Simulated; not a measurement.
The parent structure is ZrS$_{2}$ in the CdI2 type structure (space group P-3m1, No. 164; layered, stacked along the Cartesian z axis).

```xyz
3
Lattice="3.5781 0.0000 0.0000 -1.7890 3.0987 0.0000 0.0000 0.0000 5.5401" Properties=species:S:1:pos:R:3 pbc="T T T"
Zr     0.0000     0.0000     0.0000
S      0.0000     2.0658     1.4667
S      1.7890     1.0329     4.0735
```

Cartesian axes are those of the cell as printed.

Level of theory: PBEsol-D3(BJ), scalar-relativistic without spin-orbit coupling.

Modification: the cell is stretched by 3.00 % along x with no lateral relaxation, atoms relaxed at fixed cell.

### Question
Predict the stress tensor and what it implies for the stiffness.

### Answer
Stress of the strained cell less that of the base (GPa, compression positive):
```
  -4.01    0.00    0.00
   0.00   -0.81    0.12
   0.00    0.12   -0.35
```

Then −Δσ_ii/ε with ε = 0.0300 gives secant stiffness values (nonlinear terms included at this strain): C11 ≈ 134 GPa, C12 ≈ 27 GPa and C13 ≈ 12 GPa.

As a check, the harmonic strain energy −½ V₀ Δσ:ε is 7.7 meV/atom; the computed energy rise is 7.9 meV/atom.

No phonon test of stability was made.
